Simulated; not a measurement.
Reactions and rearrangements of defects in Al (fcc): r2SCAN from PBE

Each row is products less reactants as written, or the first named less the second. Values in eV. V_X is an empty X site, X_Y an X atom on a Y site, X_i an atom off the sites. Where an arrow makes a vacancy, the Al atom taken out goes to bulk Al. "Amid 12 Al" describes the site in pure Al; with the solute 2.8 to 3.0 Å away, one of these 12 neighbours is the solute. Rows that turn metallic or change their spin order or moment between the two levels are left out.

Plane-wave PAW calculations with the program, its PAW set soft_1, cutoff 420 eV, 500 eV for r2SCAN. The structures are at rest with PBE, within the held lattices; other levels are single points on them. Neutral cells; Fermi-Dirac smearing of at most 0.10 eV in the solids, energies taken to zero width. The lattices are those relaxed with PBE, so at other levels the solids can be strained, which adds to the spread. A dispersion term (D3(BJ), or D4 for r2SCAN) was computed beside these levels and is taken off wherever the name lacks it. Space groups of crystals are read within 0.01 Å. Static lattices, no vibrational contributions. Spin-orbit coupling is left out. Values are for these cell sizes.
- A cell is symmetric and got no random move, so less symmetric positions weren't tried (all rows).
- A relaxation starts from a structure prepared with the learned potential CHGNet (all rows).
- A relaxation runs on a coarser mesh than the energies (all rows).

| system | spin state with PBE | PBE | r2SCAN |
|---|---|---|---|
| 1. [Nb_Al] → [Nb_Al + V_Al; V_Al amid 12 Al; 2.9 Å apart], 64 sites | solids without spin | 0.98 | 1.17 |
| 2. [Mo_Al] → [Mo_Al + V_Al; V_Al amid 12 Al; 3.0 Å apart], 64 sites | solids without spin | 0.94 | 1.14 |
| 3. Al:V_Al + W_Al (V_Al amid 12 Al; 4.0 Å apart) less Al:V_Al + W_Al (V_Al amid 12 Al; 3.0 Å apart), 64 sites | solids without spin | -0.35 | -0.40 |
| 4. [W_Al] → [V_Al + W_Al; V_Al amid 12 Al; 3.0 Å apart], 64 sites | solids without spin | 0.94 | 1.14 |
| 5. [Ta_Al] → [Ta_Al + V_Al; V_Al amid 12 Al; 2.9 Å apart], 64 sites | solids without spin | 0.98 | 1.17 |
| 6. Al:Hf_Al + V_Al (V_Al amid 12 Al; 2.8 Å apart) less Al:Hf_Al + V_Al (V_Al amid 12 Al; 4.0 Å apart), 64 sites | solids without spin | 0.31 | … |
| 7. [Hf_Al] → [Hf_Al + V_Al; V_Al amid 12 Al; 2.8 Å apart], 64 sites | solids without spin | 0.90 | 1.07 |
| 8. Al:Nb_Al + V_Al (V_Al amid 12 Al; 2.9 Å apart) less Al:Nb_Al + V_Al (V_Al amid 12 Al; 4.0 Å apart), 64 sites | solids without spin | 0.39 | 0.43 |

Task: What does a linear fit of the r2SCAN value to the PBE value predict for the withheld row, and how well does it hold? Take the line through the origin.

Result: With x = the PBE value and y = the r2SCAN value, the seven complete rows give Σx = 4.78, Σy = 5.72, Σx² = 4.7726, Σxy = 5.7071. A row's sign hangs on the direction in which it is written, so the line goes through the origin, with slope b = Σxy/Σx² = 1.196. The fitted rows themselves scatter about the line by 0.02 eV (root mean square; median size 0.02), most for row 8 (-0.04). For row 6, x = 0.31 gives y = (1.196) × (0.31) = 0.37 eV. The run itself gives 0.32 eV, so the line misses by 0.05 eV.
